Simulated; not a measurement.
## Cubic perovskite RbZnF3

All values below come from PBE+SOC (plane waves, PAW).

Run with plane-wave cutoff 520 eV, 8×8×8 k mesh, Fermi–Dirac smearing 0.01 eV, PAW data made under PBE.

Cell (measured lattice):

```cif
data_F3RbZn
_chemical_formula_sum 'Rb1 Zn1 F3'
_space_group_name_H-M_alt 'Pm-3m'
_space_group_IT_number 221
_space_group_name_Hall '-P 4 2 3'
_cell_length_a 4.12200
_cell_length_b 4.12200
_cell_length_c 4.12200
_cell_angle_alpha 90.000
_cell_angle_beta 90.000
_cell_angle_gamma 90.000
loop_
_atom_site_label
_atom_site_type_symbol
_atom_site_symmetry_multiplicity
_atom_site_Wyckoff_symbol
_atom_site_fract_x
_atom_site_fract_y
_atom_site_fract_z
_atom_site_occupancy
Rb1 Rb 1 a 0.00000 0.00000 0.00000 1
Zn1 Zn 1 b 0.50000 0.50000 0.50000 1
F1 F 3 c 0.00000 0.50000 0.50000 1
```

```json
{
 "band_gap": "3.84 eV (indirect)",
 "smallest_direct_gap_on_the_k_points_sampled": "5.20 eV"
}
```

Note: cell and atoms aren't relaxed at this level (pressure 3.6 GPa).

Computed values are for the static lattice.

Cost on a shared machine: around 60 core-seconds (rough).
